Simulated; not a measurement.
Migration barriers: interstitial Cu in amorphous Si27O54 (a melt-quenched model of 81 atoms), charge state +1

System: interstitial Cu in amorphous Si27O54 (a melt-quenched model of 81 atoms) (charge state +1). All values below come from PBE, PAW (plane waves to 420 eV).

81-site cell at the glass model's own volume, the Γ point alone, smearing 0.01 eV, spin-restricted, no finite-size correction. Energies are static. This is one neighbourhood of one small, fast-quenched model, and the added charge may sit on a native defect of the glass. The charge state is imposed; whether it is stable for some Fermi level was not computed. Sites that were not tried may lie lower.

Barriers: single points on a 2×2×2 k-point mesh shifted by half a step at the bands' geometries.

| Route | Start site over the lowest site run (eV) | Hop (Å) | Forward barrier (eV) | Backward barrier (eV) | Neighbours at the start | Neighbours at the saddle | Saddle order | Forward, on the band's own sampling (eV) |
|---|---|---|---|---|---|---|---|---|
| a direct jump of one Cu atom | 0.17 | 2.10 | 0.47 | 0.03 | O at 1.91, O at 1.93, O at 2.41 Å | O at 2.11, 2 O at 2.19, O at 2.28 Å | not checked | 0.47 |

Paths come from nudged elastic bands with a climbing image.   A further band (a concerted move, in which Cu travels most, 3.59 Å) gave 0.54 eV forward on its own sampling, 0.54 eV above the lowest site run, but the program raised a warning about an end point of the band, so it is not taken as a result.
